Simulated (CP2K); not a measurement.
Input and output of a self-consistent single point for TiPt3 (P6_3/mmc, 8 atoms in the cell) (CP2K).

Method of the run: PBEsol, GPW, DZVP-MOLOPT-SR-GTH basis, GTH-PBE potentials (GTH_POTENTIALS) (CP2K 2026.2).

```
TiPt3
1.0
    5.66955     0.00000     0.00000
   -2.83477     4.90997     0.00000
    0.00000     0.00000     4.56803
Ti Pt
2 6
Direct
  0.33333   0.66667   0.75000
  0.66667   0.33333   0.25000
  0.16720   0.33441   0.25000
  0.83279   0.66559   0.75000
  0.83279   0.16720   0.75000
  0.16720   0.83279   0.25000
  0.66559   0.83279   0.25000
  0.33441   0.16720   0.75000
```

Reference input (self-consistent single point, DFT LDA (Pade form), GPW, DZVP-MOLOPT-SR-GTH basis, GTH-PADE potentials (GTH_POTENTIALS)): CUTOFF = 600 Ry; REL_CUTOFF = 50 Ry; SMEAR/METHOD = GAUSSIAN; SIGMA = 0.1 eV; KPOINTS/SCHEME = MONKHORST-PACK 5 5 5; XC_FUNCTIONAL = PADE; Ti/BASIS_SET = DZVP-MOLOPT-SR-GTH; Ti/POTENTIAL = GTH-PADE-q12; Pt/BASIS_SET = DZVP-MOLOPT-SR-GTH; Pt/POTENTIAL = GTH-PADE-q18; METHOD = GPW; EPS_DEFAULT = 1e-10. This run's input differs from it in these lines:

```diff
@@ -43,3 +43,6 @@
     &XC
-      &XC_FUNCTIONAL PADE
+      &XC_FUNCTIONAL
+        &PBE
+          PARAMETRIZATION PBESOL
+        &END PBE
       &END XC_FUNCTIONAL
@@ -81,3 +84,3 @@
       BASIS_SET DZVP-MOLOPT-SR-GTH
-      POTENTIAL GTH-PADE-q12
+      POTENTIAL GTH-PBE-q12
     &END KIND
@@ -85,3 +88,3 @@
       BASIS_SET DZVP-MOLOPT-SR-GTH
-      POTENTIAL GTH-PADE-q18
+      POTENTIAL GTH-PBE-q18
     &END KIND
```

Output (repeated stretches shortened):

```
 SCF WAVEFUNCTION OPTIMIZATION

  Step     Update method      Time    Convergence         Total energy    Change
     1 NoMix/Diag. 0.30E+00      -     1.87251551      -839.1245260106 -8.39E+02
     2 Broy./Diag. 0.30E+00      -     0.38794589      -847.8867460526 -8.76E+00
     3 Broy./Diag. 0.30E+00      -     0.08320733      -841.9947644086  5.89E+00
     4 Broy./Diag. 0.30E+00      -     0.09049561      -839.1701642306  2.82E+00
     5 Broy./Diag. 0.30E+00      -     0.09790539      -836.6779119291  2.49E+00
     6 Broy./Diag. 0.30E+00      -     0.03858477      -836.8987129931 -2.21E-01
   [... 6 lines left out ...]
    13 Broy./Diag. 0.30E+00      -     0.00000262      -836.8934025889  5.62E-05
    14 Broy./Diag. 0.30E+00      -     0.00000100      -836.8934058951 -3.31E-06
    15 Broy./Diag. 0.30E+00      -     0.00000034      -836.8934136414 -7.75E-06
    16 Broy./Diag. 0.30E+00      -     0.00000005      -836.8934235048 -9.86E-06
  *** SCF run converged in    16 steps ***

  Overlap energy of the core charge distribution:               0.00000000006720
  Self energy of the core charge distribution:              -1310.58270839283023
  Core Hamiltonian energy:                                    296.25065696160220
  Hartree energy:                                             261.26595776895550
  Exchange-correlation energy:                                -83.82679762228527
  Smearing free energy correction:                             -0.00053222016481
  Fermi energy:                                                 0.52814966907635

  Total energy:                                              -836.89342350480104
  Total energy (extrapolated to sigma->0):                   -836.89315739471863

                     Mulliken Population Analysis

   [... lines left out ...]

 STRESS| Analytical stress tensor [bar]
 STRESS|                        x                   y                   z
 STRESS|      x       -1.54933145881E+05  -4.60220202823E+00  -1.54811730099E-07
 STRESS|      y       -4.60220202823E+00  -1.54938694494E+05  -2.81522560869E-07
 STRESS|      z       -1.54811730099E-07  -2.81522560869E-07  -1.57473419871E+05
 STRESS| 1/3 Trace                                            -1.55781753415E+05
```

The run converged in 16 iterations. Against the reference run the pressure goes from -40.92 to -15.58 GPa and the largest force goes from 0.183 to 0.092 eV/Å. The potentials change together with the functional while the basis stays the same, so these shifts don't measure the functional alone: the pressure moves far more than LDA and PBEsol normally differ by in such a metal.

The starting cell comes from a database of computed structures (which also holds hypothetical and non-ambient phases and stackings), without a prior relaxation at this level. Its lattice was rescaled by a random factor within 2.5 % of one. Spin polarisation is off. Values carry the incompleteness of an atom-centred basis. The potentials were made for another functional than the one used. With a pressure of about -16 GPa the cell is away from its equilibrium volume at this level.

Cost on one core of a shared machine: roughly 2 min.
